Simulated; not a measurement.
Checking a run of the unnamed code on Cs₂CuBrCl₃ (I4mm, 7 atoms in the cell). The aim is a self-consistent single point with DFT, PBEsol, plane waves, PAW files made with PBE.

The input file:

Unnamed-code input:
```yaml
# Cs2CuBrCl3
crystal:
  lattice:
    - [-2.572025, 2.572025, 8.504600]
    - [2.572025, -2.572025, 8.504600]
    - [2.572025, 2.572025, -8.504600]
  atoms:
    - { symbol: Cs, position: [0.000000, 0.000000, 10.832989] }
    - { symbol: Cs, position: [0.000000, 0.000000, 6.196622] }
    - { symbol: Cu, position: [0.000000, 0.000000, 16.951029], spin: 1.0 }
    - { symbol: Br, position: [0.000000, 0.000000, 2.465824] }
    - { symbol: Cl, position: [2.572025, 0.000000, 8.488441] }
    - { symbol: Cl, position: [0.000000, 2.572025, 8.488441] }
    - { symbol: Cl, position: [0.000000, 0.000000, 14.613454] }
kpoints:
  mp_grid: { grid: [9, 9, 9] }
hamiltonian:
  xc: pbesol
  pseudopotentials: { paw: { folder: ./paw }, kind: paw }
magnetization:
  spin_polarized: true
scf:
  occupations: { method: gaussian, width: 0.05 }
output:
  forces: true
  eigenvalues: true
  stress: true
```

The program printed (abridged):

```
WARN basis.ecutwfc = 420 eV, the default
WARN dft: RAYON_NUM_THREADS=1 ignored (pool sized by the plan → 1); use --threads N
   [... lines left out ...]
k-points: 205 of 729 (time reversal used)
PAW frozen core: Cs, regenerated for the run's functional, and the local potential with it
PAW frozen core: Cu, regenerated for the run's functional, and the local potential with it
PAW frozen core: Br, regenerated for the run's functional, and the local potential with it
PAW frozen core: Cl, regenerated for the run's functional, and the local potential with it
Initial density: superposition of atomic densities (chi_scale 0.1, normalization cell, long waves kept (reshape's long-wave potential 0.17 eV rms))
Starting moments: Σ|m| = 1 μB on 1 of 7 sites
Initial wavefunctions: pseudopotential atomic-orbital guess
Eigensolver: davidson
Functional: x = pbesol(κ = 0.804, μ = 0.12345679012345678), c = pbesol(β = 0.046)
SCF iter   1: F=—  HF=-23524.562856 eV  |F-HF|=—  |Δ(HF+E_count)|=         —  Δρ=8.23e-2 (↑3.58e-2 ↓8.23e-2)  dr2=4.52e1  dr2_m=2.27e0  M=0.197 μB ∫|m|=0.209 μB  β_m=0.30  ethr=3.10e-3  ⟨swp⟩=14.9  Hψ=122034  notcnv=0
all-band conjugate gradients solve this SCF's bands
preconditioner: auto → none
   [... lines left out ...]
SCF iter  18: F=—  HF=-23514.302859 eV  |F-HF|=—  |Δ(HF+E_count)|=   5.49e-9  Δρ=2.52e-7 (↑2.49e-7 ↓2.52e-7)  dr2=5.92e-11  dr2_m=1.21e-10  M=0.000 μB ∫|m|=0.000 μB  β_m=0.76  ethr=1.00e-12  ⟨swp⟩=3.8  Hψ=48912  notcnv=0
SCF iter  19: F=-23514.302859 eV  HF=-23514.302859 eV  |F-HF|=1.24e-10  |Δ(HF+E_count)|=   2.86e-9  Δρ=1.11e-7 (↑1.08e-7 ↓1.11e-7)  dr2=8.81e-11  dr2_m=1.94e-11  M=0.000 μB ∫|m|=0.000 μB  ethr=1.00e-12  ⟨swp⟩=3.8  Hψ=40800  notcnv=0
SCF 1 converged in 19 iterations: F = -23514.302859 eV  dr2 = 8.81e-11
WARN: the starting moments were not kept: the SCF closed with an absolute magnetisation of 4.4e-5 μB, where they sum to 1 μB in size (1 site) …
   [... lines left out ...]
Absolute magnetization: 0.0000 μB (∫|ρ↑−ρ↓|, with the PAW one-centre terms)
Free energy (F): -23514.302859 eV
Fermi energy:    6.985689 eV
   [... lines left out ...]
  atom   7  Cl    25.07646037    25.07646037   -83.82541370
--- Stress (GPa, compression-positive) ---
       74.909764      49.203651    -167.754280
       49.203651      74.909764    -167.754280
     -167.754280    -167.754280     573.723551
  P = ⅓ Tr σ = 241.1810 GPa (2411.810 kbar)
  The stress holds the Pulay correction. Without it, at fixed plane waves, as pw.x and ABINIT print it: P = 239.0189 GPa
```

Problem. Can these results be used? Check the input.

Solution. The run is not sound. The fault is fractional and Cartesian coordinates mixed up. Numbers meant as fractions of the cell vectors were read as lengths, or the reverse, so the atoms sit in the wrong places. To fix it, make label and numbers agree, by changing either. The run converged in 19 iterations without an error; against the sound input the free energy goes up by 24.9 eV/atom, the pressure goes from -1.48 to 241.2 GPa, the largest force goes from 0.275 to 676.3 eV/Å and the size of the net moment goes from 0.12 to 0.00 μB/atom.

An input that runs soundly differs in these lines (not the only fix; some lines may just follow from the change or write a value another way):
```diff
-    - { symbol: Cs, position: [0.000000, 0.000000, 10.832989] }
-    - { symbol: Cs, position: [0.000000, 0.000000, 6.196622] }
-    - { symbol: Cu, position: [0.000000, 0.000000, 16.951029], spin: 1.0 }
-    - { symbol: Br, position: [0.000000, 0.000000, 2.465824] }
-    - { symbol: Cl, position: [2.572025, 0.000000, 8.488441] }
-    - { symbol: Cl, position: [0.000000, 2.572025, 8.488441] }
-    - { symbol: Cl, position: [0.000000, 0.000000, 14.613454] }
+    - { symbol: Cs, position: [0.636890, 0.636890, 0.000000] }
+    - { symbol: Cs, position: [0.364310, 0.364310, 0.000000] }
+    - { symbol: Cu, position: [0.996580, 0.996580, 0.000000], spin: 1.0 }
+    - { symbol: Br, position: [0.144970, 0.144970, 0.000000] }
+    - { symbol: Cl, position: [0.499050, 0.999050, 0.500000] }
+    - { symbol: Cl, position: [0.999050, 0.499050, 0.500000] }
+    - { symbol: Cl, position: [0.859150, 0.859150, 0.000000] }
```

With that input, the run converged in 17 iterations: free energy E − TS (on the zero of these files) -23688.7291 eV; Fermi level (on the code's own zero) 3.40 eV; pressure -1.48 GPa; largest force (vector length) 0.275 eV/Å; size of the cell's spin moment 0.81 μB (DFT, PBEsol, plane waves, PAW files made with PBE).

On the sound input: the starting cell comes from a database of computed structures (which also holds hypothetical and non-ambient phases and stackings), without a prior relaxation at this level. With one magnetic atom in the cell only a parallel order is possible. The unnamed code's pressure includes its estimate of the finite-basis (Pulay) stress.
